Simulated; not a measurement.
## Worked sum: formation energy of TiRu (CsCl type, Pm-3m) from the elements

Consider the formation energy of TiRu (CsCl type, Pm-3m) from the elements. Reaction: Ti (hcp) + Ru (hcp) → TiRu (CsCl type). Negative: the products are lower in energy. The value is per atom of the solid.

TiRu (CsCl type, Pm-3m), 2 atoms in the cell; spin state with PBE: run without spin. Conventional cell: a = 3.082 Å, b = 3.082 Å, c = 3.082 Å, α = 90.00°, β = 90.00°, γ = 90.00°.

The program with PAW potentials; structures come from PBE relaxations, nuclei static, no net charge. The program runs with its PAW set soft_1. A dispersion term (D3(BJ), or D4 for r2SCAN) was computed beside these levels and is taken off wherever the name lacks it. Space groups of crystals are read within 0.01 Å.

Total energies of the cells in eV, at zero smearing width. They compare only within one column; the weights balance every element.

| cell | atoms | weight | PBE |
|---|---|---|---|
| TiRu (CsCl type) | 2 | +2 | -8379.90205 |
| Ti (hcp) | 2 | −1 | -4999.33461 |
| Ru (hcp) | 2 | −1 | -11757.46714 |

PBE: 2 × (-8379.90205) − (-4999.33461) − (-11757.46714) = -3.002 eV; dividing by 4 atoms gives -0.75 eV/atom.

What follows from the PBE value: A formula unit of TiRu has 2 atoms, so it forms with -0.7506 × 2 = -1.501 eV, or -144.8 kJ/mol at 96.485 kJ/mol per eV.
